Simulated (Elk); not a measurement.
## Short convergence ladders for Ru (Fm-3m, 1 atom in the cell)

```xyz
1
Lattice="0.0000 1.9014 1.9014 1.9014 0.0000 1.9014 1.9014 1.9014 0.0000" Properties=species:S:1:pos:R:3 pbc="T T T"
Ru     0.0000     0.0000     0.0000
```

Base method: PBE, all-electron FP-LAPW, Elk's shipped species files, LAPW+lo basis run with Elk.

Base settings: xctype = 20; rgkmax = 7.5; swidth = 0.00367493 Ha; ngridk = 5 5 5; gmaxvr = 14 1/bohr; nxoapwlo = 1; maxscl = 100.

**The density cutoff**

The mesh stays at the base's, so the ladder's end is converged at best in this setting alone.

Only quantities that move along the ladder and can be compared are tabulated.

| gmaxvr | free energy less the last step's (meV/atom) |
|---|---|
| 6.6 1/bohr | 1.91 |
| 7.3 1/bohr | 2.36 |
| 8.4 1/bohr | 1.62 |
| 9.4 1/bohr | 1.34 |
| 10.3 1/bohr | 1.22 |
| 11.9 1/bohr | 0.66 |
| 14 1/bohr | 0.00 |

Coarsest gmaxvr that holds the free energy within 1 meV/atom: not settled: the last two steps still differ by 0.66 meV/atom, over half the tolerance, so the ladder does not show it.

**The setting lmaxapw**

The mesh stays at the base's, so the ladder's end is converged at best in this setting alone.

Only quantities that move along the ladder and can be compared are tabulated.

```tsv
lmaxapw	free energy less the last step's (meV/atom)
6	-206.09
7	-64.44
9	-2.81
10	-0.32
12	0.00
14	0.00
```

Coarsest lmaxapw that holds the free energy within 5 meV/atom of the last step, with all finer ones: 9; the step before is off by 64 meV/atom.

On the base run: the starting cell comes from a database of computed structures (which also holds hypothetical and non-ambient phases and stackings), without a prior relaxation at this level. Its lattice was rescaled by up to half a per cent. Spin polarisation is off. Values depend on the basis (sphere radii, cutoffs, local orbitals), which need not be converged. Without a gap this mesh is coarse (it stands for a supercell whose shortest vector is 13 Å).

Left out of this page: 3 runs of the series failed or unconverged.
